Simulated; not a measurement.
## InSb under a change: biaxial strain +2.08 %, plane normal [111], relaxed out of plane

Take InSb in the zinc blende structure (space group F-43m, No. 216; a = 6.6351 Å) as the base. Axes: x, y, z lie along the cube axes.

Modification: tensile biaxial strain of 2.08 % in the plane normal to [111], as in epitaxy on a mismatched substrate; the out-of-plane cell vector and the atoms relax.

Method: Kohn–Sham DFT with the PBE functional, run with PAW and 420 eV plane waves, scalar-relativistic without spin-orbit coupling. Γ-centred 12×12×12 mesh, Fermi–Dirac width 0.05 eV.

The volume per atom grows by 1.103 Å³ to 37.62 Å³ and the shortest interatomic distance increases by 0.5 pm, from 287.3 pm to 287.8 pm. The energy goes up by 7.5 meV/atom and the pressure (mean of the normal stresses, compression positive) goes from zero to -1.0 GPa. The band gap remains zero and the valley order (the lowest conduction-band minima on the path, energy above the VBM, named in the base's zone) amounts to Γ 0.05 eV; L along [111] 0.08 eV; L along [1-1-1] 0.38 eV; a point along [001], about 0.8 Å⁻¹ from Γ 1.21 eV. The out-of-plane strain is -1.13 % (rough) and the mean in-plane stress (compression positive) comes out as -1.5 GPa (rough).

Final structure (turned so that z lies along the plane normal):

```
CELL_PARAMETERS angstrom
      4.78934     0.00000     0.00000
      2.39467     4.14769     0.00000
      2.39467    -1.38256     3.78735
ATOMIC_POSITIONS crystal
  In 0.00329 0.99836 0.99507
  Sb 0.49671 0.25164 0.75493
```

Cost of the whole job for the changed cell (relaxation, final SCF and bands): about 2.1 core-minutes (a rough figure).

Without a gap, meshes like the base's 12×12×12 leave anisotropic stresses uncertain by several tenths of a GPa, and small strain energies with them. Spin-orbit coupling, missing from the scalar runs, can matter with Sb. Whether these cells are dynamically stable was not tested. All final runs are without spin polarisation. Gaps under 0.05 eV, about the width of the smearing, are given as zero. The zero or small gap of InSb can change with the level of theory.
